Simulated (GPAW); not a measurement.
Input and output of a self-consistent single point for Cs2SnI6 (Fm-3m, 9 atoms in the cell) (GPAW).

Method: PBE, GPAW PAW datasets PBE (gpaw-data 1.0.1) (plane waves; GPAW).

```
Cs2SnI6
1.0
    0.00000     5.88975     5.88975
    5.88975     0.00000     5.88975
    5.88975     5.88975     0.00000
Cs Sn I
2 1 6
Direct
  0.25000   0.25000   0.25000
  0.75000   0.75000   0.75000
  0.00000   0.00000   0.00000
  0.24495   0.75505   0.75505
  0.75505   0.24495   0.24495
  0.75505   0.24495   0.75505
  0.24495   0.75505   0.24495
  0.75505   0.75505   0.24495
  0.24495   0.24495   0.75505
```

Reference input (self-consistent single point, DFT PBE, plane waves, GPAW PAW datasets PBE (gpaw-data 1.0.1)): mode = pw; ecut = 600 eV; xc = PBE; kpts = 3 3 3; mesh shift (steps) = 0 0 0; occupations.name = fermi-dirac; occupations.width = 0.02 eV; nbands = -4; convergence.bands = -2; symmetry.symmorphic = false; symmetry.tolerance = 0.0005; maxiter = 100. This run's input differs from it in these lines:

```diff
@@ -24,3 +24,3 @@
             nbands=-4,
-            convergence={'bands': -2},
+            convergence={'density': 0.001, 'energy': 0.005, 'eigenstates': 4e-06, 'bands': -2},
             symmetry={'symmorphic': False, 'tolerance': 0.0005},
```

Log, with long lists cut:

```
     iter     time        total  log10-change:
                         energy   eigst   dens
iter:   1 --:--:--   -23.554178   -0.21
iter:   2 --:--:--   -23.453049   -1.46  -1.30
iter:   3 --:--:--   -23.079652   -2.06  -1.33
iter:   4 --:--:--   -23.119163   -2.10  -1.50
iter:   5 --:--:--   -22.992954c  -2.55  -1.72
iter:   6 --:--:--   -22.993740c  -3.89  -1.98
iter:   7 --:--:--   -22.990084c  -4.28  -1.99
iter:   8 --:--:--   -22.992329c  -3.59  -2.01
iter:   9 --:--:--   -22.991873c  -4.83  -2.77
iter:  10 --:--:--   -22.991942c  -5.63c -2.83
iter:  11 --:--:--   -22.991721c  -5.59c -2.80
iter:  12 --:--:--   -22.991586c  -5.14  -2.97
iter:  13 --:--:--   -22.991591c  -6.31c -3.56c
Converged after 13 iterations.

Dipole moment: (-0.000000, -0.000000, -0.000000) |e|*Ang

Energy contributions relative to reference atoms: (reference = -1752855.620277)

Kinetic:        +44.691717
Potential:      -41.769734
External:        +0.000000
XC:             -25.715498
Entropy (-ST):   -0.000932
Local:           -0.197610
SIC:             +0.000000
--------------------------
Free energy:    -22.992057
Extrapolated:   -22.991591

Showing only first 2 kpts
 Kpt  Band  Eigenvalues  Occupancy
  0    35      2.34711    1.97463
  0    36      2.34711    1.97463
  0    37      2.48705    0.13294
  0    38      6.34509    0.00000

  1    35      1.84454    2.00000
  1    36      2.12458    2.00000
  1    37      3.64193    0.00000
  1    38      6.45317    0.00000

Fermi level: 2.43420

Gap: 0.140 eV
Transition (v -> c):
   [... lines left out ...]
  3 I    -0.04659   -0.00000    0.00000
  4 I     0.04659   -0.00000    0.00000
  5 I     0.00000   -0.04659    0.00000
  6 I     0.00000    0.04659   -0.00000
  7 I     0.00000   -0.00000   -0.04659
  8 I     0.00000   -0.00000    0.04659

Stress tensor:
    -0.004780    -0.000000    -0.000000
    -0.000000    -0.004780    -0.000000
    -0.000000    -0.000000    -0.004780
Stress (GPa, Voigt): [-0.7659 -0.7659 -0.7659 -0.     -0.     -0.    ]
```

The run converged in 13 iterations. GPAW prints stress with tension positive. Against the reference run the free energy hardly moves (within 1 meV/atom), the pressure moves little (0.78 to 0.77 GPa), the largest force goes from 0.082 to 0.047 eV/Å and the gap on the mesh moves little (0.141 to 0.140 eV).

The starting cell comes from a database of computed structures (which also holds hypothetical and non-ambient phases and stackings), without a prior relaxation at this level. Spin-orbit coupling is off.

Cost on one core of a shared machine: roughly 30 s.
